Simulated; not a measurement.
SiC (F-43m), PBEsol, rigid bands run with an electronic-structure code: band gap 1.24 eV, N_c = 1.42e19 cm⁻³ and N_v = 1.63e20 cm⁻³ at 300 K, conductivity masses of 0.295 mₑ (electrons) and 0.682 mₑ (holes). Take k_BT = 0.02585 eV.

### Question
What built-in voltage has an abrupt junction with N_A = 1e17 and N_D = 1e18 cm⁻³, all dopants ionised?

### Answer
V_bi = E_g/e − (k_BT/e) ln(N_c N_v/(N_A N_D)) = 1.24 − 0.02585 × 10.05 = 0.98 V. It follows the computed gap one for one.

### Question
What thermal injection velocity √(2k_BT/πm) limits a ballistic channel?

### Answer
9.91e6 cm/s for electrons and 6.51e6 cm/s for holes, a ratio of √(m_h/m_e) = 1.52, for dilute carriers.

### Question
A film of it is 3 nm thick. Estimate the confinement energies in an infinite well.

### Answer
ħ²π²/(2m t²) = 0.376 eV·nm²/(m/mₑ × t²) gives 142 meV for electrons and 61.3 meV for holes, so the gap would widen to about 1.44 eV. Finite barriers and nonparabolic bands lower this, and with several valleys or bands the heaviest mass along the normal sets the lowest level, not this average.

Rigid, parabolic bands with the computed gap; masses take one relaxation time for all states. Spin-orbit coupling is left out; where it splits the top of the valence band, N_v and the p-type Seebeck coefficient come out somewhat high without it.
